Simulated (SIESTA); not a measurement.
# A self-consistent single point of CuNi3N (Pm-3m, 5 atoms in the cell) with SIESTA

Computed with LDA PW92, numerical atomic orbitals DZP, PseudoDojo LDA standard norm-conserving potentials (rewritten from UPF to PSML) run with SIESTA 5.4.2.

Input:

```
# files in the folder: Cu.psml Ni.psml N.psml (PseudoDojo LDA standard)
SystemName  CuNi3N
SystemLabel CuNi3N

NumberOfAtoms                5
NumberOfSpecies              3
%block ChemicalSpeciesLabel
  1 29 Cu
  2 28 Ni
  3 7 N
%endblock ChemicalSpeciesLabel
LatticeConstant              3.702130 Ang
%block LatticeVectors
     1.000000000    0.000000000    0.000000000
     0.000000000    1.000000000    0.000000000
     0.000000000    0.000000000    1.000000000
%endblock LatticeVectors
AtomicCoordinatesFormat      Ang
%block AtomicCoordinatesAndAtomicSpecies
     0.000000000    0.000000000    0.000000000  1
     0.000000000    1.851065000    1.851065000  2
     1.851065000    0.000000000    1.851065000  2
     1.851065000    1.851065000    0.000000000  2
     1.851065000    1.851065000    1.851065000  3
%endblock AtomicCoordinatesAndAtomicSpecies

XC.functional                LDA
XC.authors                   PW92
PAO.BasisSize                DZP
PAO.EnergyShift              0.01 Ry
MeshCutoff                   400 Ry
%block kgrid.MonkhorstPack
    9   0   0  0.0
    0   9   0  0.0
    0   0   9  0.0
%endblock kgrid.MonkhorstPack
OccupationFunction           FD
ElectronicTemperature        0.1 eV
Spin                         polarized
%block DM.InitSpin
  1 +0.00
  2 +2.00
  3 +2.00
  4 +2.00
  5 +0.00
%endblock DM.InitSpin

MaxSCFIterations             150
SCF.Mixer.Method             Broyden
SCF.Mixer.Weight             0.1
SCF.Mixer.History            8
SCF.DM.Tolerance             1.0E-05
Diag.ParallelOverK           true
WriteForces                  true
Charge.Mulliken              end
```

Output (repeated stretches shortened):

```
reinit: Reading from file input.fdf

reinit: System Name: CuNi3N
reinit: System Label: CuNi3N

NOTE on units for spin output:
{S} is the spin magnetic moment, in units of the Bohr magneton,
assuming a g-factor for the electron spin of exactly 2.
The spin magnetic moment is then numerically equal to the charge inbalance,
in units of electrons, between the spin-up and -down channels.

coor:   Atomic-coordinates input format  =     Cartesian coordinates
coor:                                          (in Angstroms)

siesta: Atomic coordinates (Bohr) and species
siesta:      0.00000   0.00000   0.00000  1        1
siesta:      0.00000   3.49801   3.49801  2        2
siesta:      3.49801   0.00000   3.49801  2        3
siesta:      3.49801   3.49801   0.00000  2        4
siesta:      3.49801   3.49801   3.49801  3        5

siesta: System type = bulk

initatomlists: Number of atoms, orbitals, and projectors:      5    89    80

siesta: ******************** Simulation parameters ****************************
redata: Spin configuration                          = collinear
redata: Time-Reversal Symmetry                      = T
redata: Number of Atomic Species                    =        3
redata: Mesh Cutoff                                 =   400.0000 Ry
redata: Net charge of the system                    =     0.0000 |e|
redata: Min. number of SCF Iter                     =        0
redata: Max. number of SCF Iter                     =      150
redata: SCF convergence failure will abort job
redata: SCF mix quantity                            = Hamiltonian
redata: Mix DM or H after convergence               =   F
redata: Recompute H after scf cycle                 =   F
redata: Mix DM in first SCF step                    =   T
redata: No kicks to SCF
redata: DM Mixing Weight for Kicks                  =     0.5000
redata: Require Harris convergence for SCF          =   F
   [... lines left out ...]
diag: Used triangular part                          = Lower
diag: Absolute tolerance                            =  0.100E-15
diag: Orthogonalization factor                      =  0.100E-05
diag: Memory factor                                 =  1.0000

superc: Internal auxiliary supercell:     5 x     5 x     5  =     125
superc: Number of atoms, orbitals, and projectors:    625  11125  10000

                        Single-point calculation

superc: Internal auxiliary supercell:     5 x     5 x     5  =     125
superc: Number of atoms, orbitals, and projectors:    625  11125  10000

outcell: Unit cell vectors (Ang):
        3.702130    0.000000    0.000000
        0.000000    3.702130    0.000000
        0.000000    0.000000    3.702130

outcell: Cell vector modules (Ang)   :    3.702130    3.702130    3.702130
outcell: Cell angles (23,13,12) (deg):     90.0000     90.0000     90.0000
outcell: Cell volume (Ang**3)        :     50.7405
new_DM -- step:     1
Initializing Density Matrix...

Attempting to read DM from file... Failed...
DM filled with atomic data (user-defined):

InitMesh: MESH = 48 x 48 x 48 = 110592
InitMesh: Mesh cutoff (required, used) =   400.000   464.602 Ry

stepf: Fermi-Dirac step function
        iscf     Eharris(eV)        E_KS(eV)     FreeEng(eV)     dDmax    Ef(eV) dHmax(eV)
   scf:    1   -18376.559916   -18876.422152   -18876.609168  1.196363  1.009134106.057303
     spin moment: {S} , |S| = {        0.0        0.0    1.62498 }     1.62498
   scf:    2   -19006.720527   -19092.139755   -19092.244832  0.720054 -0.027260 20.727545
     spin moment: {S} , |S| = {        0.0        0.0    2.61893 }     2.61893
   scf:    3   -19122.724550   -19109.024041   -19109.137546  0.326021 -1.147336 13.236496
     spin moment: {S} , |S| = {        0.0        0.0    2.32402 }     2.32402
   scf:    4   -19116.512727   -19118.823245   -19118.953218  0.525736 -2.997309  7.003697
     spin moment: {S} , |S| = {        0.0        0.0    1.66438 }     1.66438
   scf:    5   -19116.077422   -19118.961586   -19119.082149  0.166722 -3.055771  6.929497
     spin moment: {S} , |S| = {        0.0        0.0    1.64268 }     1.64268
   scf:    6   -19120.258138   -19119.739760   -19119.858683  0.055707 -3.127385  2.732566
   [... lines left out ...]
   scf:   26   -19120.017732   -19120.017730   -19120.176057  0.000073 -3.342235  0.000716
     spin moment: {S} , |S| = {        0.0        0.0   -0.00293 }    -0.00293
   scf:   27   -19120.017732   -19120.017731   -19120.176057  0.000042 -3.342226  0.000379
     spin moment: {S} , |S| = {        0.0        0.0   -0.00235 }    -0.00235
   scf:   28   -19120.017731   -19120.017731   -19120.176057  0.000030 -3.342220  0.000283
     spin moment: {S} , |S| = {        0.0        0.0   -0.00188 }    -0.00188
   scf:   29   -19120.017731   -19120.017731   -19120.176057  0.000017 -3.342218  0.000250
     spin moment: {S} , |S| = {        0.0        0.0   -0.00164 }    -0.00164
   scf:   30   -19120.017730   -19120.017730   -19120.176057  0.000011 -3.342218  0.000223
     spin moment: {S} , |S| = {        0.0        0.0   -0.00153 }    -0.00153
   scf:   31   -19120.017730   -19120.017730   -19120.176057  0.000007 -3.342218  0.000196
     spin moment: {S} , |S| = {        0.0        0.0   -0.00147 }    -0.00147
SCF Convergence by DM+H criterion
max |DM_out - DM_in|         :     0.0000073873
max |H_out - H_in|      (eV) :     0.0001959713
SCF cycle converged after 31 iterations

Using DM_out to compute the final energy and forces

siesta: E_KS(eV) =           -19120.0177

siesta: E_KS - E_eggbox =    -19120.0177

siesta: Atomic forces (eV/Ang):
     1    0.000000    0.000000    0.000000
     2    0.000000    0.000000   -0.000000
     3   -0.000000    0.000000   -0.000000
     4   -0.000000    0.000000   -0.000000
     5   -0.000000   -0.000000    0.000000
   Tot    0.000000    0.000000    0.000000
   Max    0.000000
   Res    0.000000    sqrt( Sum f_i^2 / 3N )
   Max    0.000000    constrained

Stress tensor Voigt[x,y,z,yz,xz,xy] (kbar):       77.48       77.48       77.48        0.00       -0.00       -0.00
(Free)E + p*V (eV/cell)   -19122.6298
Target enthalpy (eV/cell)   -19120.1761

siesta: Program's energy decomposition (eV):
siesta: Ebs     =     -2805.673907
siesta: Eions   =     24094.215236
siesta: Ena     =      1415.079790
siesta: Ekin    =      9028.871539
siesta: Enl     =     -3148.101630
siesta: Eso     =         0.000000
siesta: Edftu   =         0.000000
siesta: DEna    =       114.095676
siesta: DUscf   =         4.549608
siesta: DUext   =         0.000000
siesta: Ex      =     -2259.019974
siesta: Ec      =      -181.277503
siesta: Exc     =     -2440.297477
siesta: Eharris =    -19120.017730
siesta: Etot    =    -19120.017730
siesta: FreeEng =    -19120.176057

siesta: Stress tensor (static) (eV/Ang**3):
siesta:     0.048359   -0.000000   -0.000000
siesta:    -0.000000    0.048359   -0.000000
siesta:    -0.000000    0.000000    0.048359

siesta: Cell volume =         50.740529 Ang**3

siesta: Pressure (static):
siesta:                Solid            Molecule  Units
siesta:          -0.00052669         -0.00052669  Ry/Bohr**3
siesta:          -0.04835868         -0.04835868  eV/Ang**3
siesta:         -77.47914561        -77.47914562  kBar

mulliken: Atomic and Orbital Populations:

mulliken: Spin UP

Species: Cu
Atom  Qatom  Qorb
               3s      4s      4s      3py     3pz     3px     4py     4pz
   [... lines left out ...]
               4px     3dxy    3dyz    3dz2    3dxz    3dx2-y2 3dxy    3dyz
               3dz2    3dxz    3dx2-y2
   2  8.753   0.990   0.410  -0.149   1.009   1.009   0.994   0.092   0.092
              0.099   0.904   0.929   0.898   0.904   0.807  -0.046  -0.044

             -0.050  -0.046  -0.048
   3  8.753   0.990   0.410  -0.149   0.994   1.009   1.009   0.099   0.092
              0.092   0.904   0.904   0.898   0.929   0.807  -0.046  -0.046

             -0.050  -0.044  -0.048
   4  8.753   0.990   0.410  -0.149   1.009   0.994   1.009   0.092   0.099
              0.092   0.929   0.904   0.762   0.904   0.944  -0.044  -0.046

             -0.047  -0.046  -0.050

Species: N
Atom  Qatom  Qorb
               2s      2s      2py     2pz     2px     2py     2pz     2px
               3Pdxy   3Pdyz   3Pdz2   3Pdxz   3Pdx2-y2
   5  2.958   0.745   0.022   0.760   0.760   0.760  -0.062  -0.062  -0.062
              0.023   0.023   0.015   0.023   0.015

mulliken: Qtot =       39.001

Mulliken Atomic Populations:
Atom #   charge [q] valence [e]      Sz [e]  Species
     1    -0.567542   19.567542    0.000053  Cu
     2     0.494688   17.505312   -0.000461  Ni
     3     0.494688   17.505312   -0.000461  Ni
     4     0.494688   17.505312   -0.000461  Ni
     5    -0.916523    5.916523   -0.000136  N
 Total     0.000000               -0.001466
```

The run converged in 31 iterations.

The starting cell comes from a database of computed structures (which also holds hypothetical and non-ambient phases and stackings), without a prior relaxation at this level. The starting moments vanished: the run ended non-magnetic, which need not be the lowest state. Values carry the incompleteness of an atom-centred basis. With a pressure of about -8 GPa the cell is away from its equilibrium volume at this level.

Cost on one core of a shared machine: roughly 4 min.
